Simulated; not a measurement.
Consider the reaction energy. Reaction: InN (zinc blende) + GaP (zinc blende) → GaN (zinc blende) + InP (zinc blende). Negative: the products are lower in energy.

GaN (zinc blende, F-43m), 2 atoms in the cell, k-point mesh 14×14×14 on the run's own vectors.
```xyz
2
Lattice="0.0000 2.2744 2.2744 2.2744 0.0000 2.2744 2.2744 2.2744 0.0000" Properties=species:S:1:pos:R:3 pbc="T T T"
Ga     0.0000     0.0000     0.0000
N      1.1372     1.1372     1.1372
```

InP (zinc blende, F-43m), 2 atoms in the cell, k-point mesh 10×10×10 on the run's own vectors.
```cif
data_InP
_chemical_formula_sum 'In1 P1'
_space_group_name_H-M_alt 'P 1'
_space_group_IT_number 1
_cell_length_a 4.21477
_cell_length_b 4.21477
_cell_length_c 4.21477
_cell_angle_alpha 60.000
_cell_angle_beta 60.000
_cell_angle_gamma 60.000
loop_
_space_group_symop_operation_xyz
  'x, y, z'
loop_
_atom_site_label
_atom_site_type_symbol
_atom_site_fract_x
_atom_site_fract_y
_atom_site_fract_z
_atom_site_occupancy
In1 In 0.00000 0.00000 0.00000 1
P1 P 0.25000 0.25000 0.25000 1
```

InN (zinc blende, F-43m), 2 atoms in the cell, k-point mesh 12×12×12 on the run's own vectors.
```yaml
crystal:
  lattice:
    - [0.00000, 2.52466, 2.52466]
    - [2.52466, 0.00000, 2.52466]
    - [2.52466, 2.52466, 0.00000]
  atoms:
    - { symbol: In, position: [0.00000, 0.00000, 0.00000] }
    - { symbol: N, position: [0.75000, 0.75000, 0.75000] }
```

GaP (zinc blende, F-43m), 2 atoms in the cell, k-point mesh 10×10×10 on the run's own vectors.
```cif
data_GaP
_chemical_formula_sum 'Ga1 P1'
_space_group_name_H-M_alt 'P 1'
_space_group_IT_number 1
_cell_length_a 3.89311
_cell_length_b 3.89311
_cell_length_c 3.89311
_cell_angle_alpha 60.000
_cell_angle_beta 60.000
_cell_angle_gamma 60.000
loop_
_space_group_symop_operation_xyz
  'x, y, z'
loop_
_atom_site_label
_atom_site_type_symbol
_atom_site_fract_x
_atom_site_fract_y
_atom_site_fract_z
_atom_site_occupancy
Ga1 Ga 0.00000 0.00000 0.00000 1
P1 P 0.25000 0.25000 0.25000 1
```

Plane-wave PAW calculations with the program, its PAW set soft_1, cutoff 420 eV. The structures are at rest with PBE; other levels are single points on them. HSE06 runs on coarser k-point meshes, mended by the PBE difference between the two meshes. Neutral cells; Fermi-Dirac smearing of at most 0.05 eV in the solids, energies taken to zero width. The lattices are those relaxed with PBE, so at other levels the solids can be strained, which adds to the spread. A dispersion term (D3(BJ), or D4 for r2SCAN) was computed beside these levels and is taken off wherever the name lacks it. No zero-point or thermal terms. Spin-orbit coupling is left out.

Task: What value does HSE06 give?

Result: -0.91 eV, for InN (zinc blende) + GaP (zinc blende) → GaN (zinc blende) + InP (zinc blende).

Task: List the value at the remaining levels and say how far they part.

Result: 
| Level | value (eV) | less HSE06 |
|---|---|---|
| PBE | -0.75 | 0.16 |

The levels span 0.16 eV, from HSE06 (-0.91) to PBE (-0.75).
